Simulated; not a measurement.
The parent structure is ZrOs in the CsCl type structure (space group Pm-3m, No. 221; a = 3.247 Å; relaxed with 0.1 eV smearing). Axes: x, y, z lie along the cube axes.

It is then changed as follows: the symmetric strain tensor [0.0077 0.0016 -0.0042; 0.0016 0.0013 0.0089; -0.0042 0.0089 0.0118], atoms relaxed at fixed cell.

Levels (PAW): PBEsol (420 eV, spin-orbit coupling left out); PBEsol+SOC (420 eV, with spin-orbit coupling).

The geometry is relaxed with PBEsol.

| Property | Result |
|---|---|
| PBEsol pressure | -4.4 GPa |

### Question
What does PBEsol+SOC give at this geometry for the pressure?

### Answer
The pressure increases by 0.3 GPa, from -4.4 GPa to -4.1 GPa.

Single points use the geometry relaxed with PBEsol. The spin-orbit shifts are approximate. Whether these cells are dynamically stable was not tested. The runs without spin-orbit coupling are not spin-polarised.
